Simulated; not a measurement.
Defect: Se vacancy in monolayer 1H MoSe2, neutral cell. Level of theory: PBE, PAW (plane waves to 420 eV).

48-site cell at the relaxed PBE lattice, the Γ point alone, smearing 0.01 eV, spin-restricted, no finite-size correction. Static, classical nuclei. The charge state is imposed; whether it is stable for some Fermi level was not computed. Forms of the defect that were not tried may lie lower.

Barriers: single points on a 2×2×1 k-point mesh through Γ at the bands' geometries.

Relaxed starting cell (atoms counted from 1):

```
Mo16Se31
1.0
   13.27963     0.00000     0.00000
   -6.63982    11.50050     0.00000
    0.00000     0.00000    20.00000
Mo Se
16 31
Cartesian
  0.06771   1.87556   9.93417
 -1.65610   4.78269  10.02063
 -3.33102   7.68267  10.01882
 -4.98818  10.63163   9.93294
  3.24068   1.87694   9.92766
  1.65406   4.75365   9.98136
 -0.01385   7.66587  10.01266
 -1.70250  10.56454   9.97704
  6.61930   1.91504  10.01927
  4.96419   4.78175  10.01844
  3.31994   7.66504  10.01375
  1.65264  10.55182  10.01392
  9.96818   1.91584  10.02168
  8.29431   4.79255  10.04075
  6.63849   7.68194  10.01916
  5.00942  10.56423   9.98374
  0.04205   3.75083  11.64824
 -1.66203   6.71297  11.68932
 -3.37668   9.67308  11.64637
  4.87058   0.96014  11.64326
  3.26539   3.74956  11.64554
  1.65200   6.67958  11.66080
 -0.03771   9.60314  11.65962
  8.29288   0.95565  11.69063
  6.61834   3.82683  11.69660
  4.97064   6.71012  11.68816
  3.34141   9.60281  11.66158
 11.71098   0.96022  11.65032
  9.96961   3.82697  11.69702
  8.29246   6.72702  11.69602
  6.68372   9.66941  11.64941
  1.65166   0.96241   8.21994
 -0.01956   3.81270   8.31673
 -1.67432   6.70533   8.35579
 -3.35618   9.58501   8.31523
  4.96417   0.98530   8.31073
  3.32903   3.81445   8.31212
  1.65372   6.70704   8.34648
 -0.00862   9.58739   8.34325
  8.29371   0.97060   8.35696
  6.63483   3.83628   8.36580
  4.98199   6.70453   8.35598
  3.31751   9.58829   8.34810
 11.62513   0.98505   8.31709
  9.95356   3.83495   8.36524
  8.29239   6.70752   8.36507
  6.66124   9.58406   8.31606
```

End state 1 differs by these moves (Å; atoms that move under 0.08 Å are left out):

```tsv
atom	element	Δx	Δy	Δz
1	Mo	-0.05	0.04	0.08
4	Mo	0.05	-0.07	0.04
5	Mo	0.16	0.00	0.01
8	Mo	0.04	0.06	-0.05
9	Mo	-0.05	-0.04	-0.09
17	Se	-0.03	0.08	0.05
19	Se	0.11	0.00	0.00
20	Se	-3.11	0.00	0.00
21	Se	0.10	0.00	0.00
24	Se	-0.09	0.01	-0.04
25	Se	-0.03	-0.08	-0.05
28	Se	-0.09	0.00	0.04
32	Se	0.02	0.02	0.10
36	Se	0.02	-0.02	-0.09
```

### Question
Estimate the forward and backward barriers to end state 1 that PBE, PAW returns for this input.

### Answer
forward 2.01 eV, backward 2.01 eV; at the saddle point atom 20 has neighbours Mo at 2.39, Mo at 2.83, Mo at 2.84; Se at 2.74 Å. The saddle point's order was not checked, and it lies on a symmetry element of the cell, where a band can be held.
